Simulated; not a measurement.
Terminations of the (100) surface of rock-salt TiC, measured from the surface 'clean 1x1'. Atoms come from or go to: Al: fcc Al, B: alpha boron, C: graphite, Hf: hcp Hf, Mg: hcp Mg, Mo: bcc Mo, N: ½ N2(g), O: ½ O2(g), Ru: hcp Ru, S: ⅛ S8(g), Ta: bcc Ta, Ti: hcp Ti. ΔE is the energy of forming the row's surface from that one (negative: more stable at these reservoirs); the vacuum level's shift is aligned on the shared bottom. No zero-point or thermal terms. These are constructed structures in small cells; real faces may alloy, dewet or reconstruct in larger ones, and not all known structures of the face are among them. Slabs of about 13 Å, Fermi-Dirac smearing of 0.1 eV. Bottom of the slabs: a bare face, its two planes held. Relaxed from the named starts with such symmetry as they have, on meshes of like density; energies extrapolated to zero smearing; spin only where a row says so; no spin-orbit coupling, no U. Brackets mark spin-polarised runs, whose order is one that fits the cell. A dash marks a value that is undefined for that row (no clear gap, or no work function of a gapped slab) or was not read reliably on its mesh.

All values below come from PBE (plane waves to 420 eV, PAW).

```
surface                                                atoms added per 1x1  ΔE per 1x1 (eV)  shift of the vacuum level (eV)  work function (eV)
------------------------------------------------  ------------------------  ---------------  ------------------------------  ------------------
clean 1x1                                                             none             0.00                            0.00                4.52
N on all C sites of the second plane                            -1 C, +1 N              ___                           -0.47                4.01
S on all C sites of the top plane                               -1 C, +1 S              ___                           -0.24                4.33
O on half the C sites of the top plane, c(2x2)              -0.5 C, +0.5 O            -2.24                           -1.21                3.31
a layer of Ta, one atom over each Ti                                 +1 Ta             3.35                            0.33                4.87
Ru on all Ti sites of the second plane                        +1 Ru, -1 Ti             3.48                           -0.09                4.36
Hf on all Ti sites of the top plane                           +1 Hf, -1 Ti             0.24                           -0.48                4.03
B on all C sites of the top plane                               +1 B, -1 C              ___                            1.07                5.65
Mg on half the Ti sites of the top plane, c(2x2)          +0.5 Mg, -0.5 Ti             2.12                           -0.12                4.35
half the Ti sites of the top plane empty, c(2x2)                   -0.5 Ti             3.96                            0.94                5.39
top plane replaced by MoO (1 O–Ti bonds broke)    -1 C, +1 Mo, +1 O, -1 Ti            -0.79                           -0.86                3.67
Al on all Ti sites of the second plane                        +1 Al, -1 Ti             3.18                            0.44                4.92
```

Question: Complete the blanks.

Answer: 
- N on all C sites of the second plane, ΔE per 1x1 (eV): -1.97
- S on all C sites of the top plane, ΔE per 1x1 (eV): -1.70
- B on all C sites of the top plane, ΔE per 1x1 (eV): 1.21
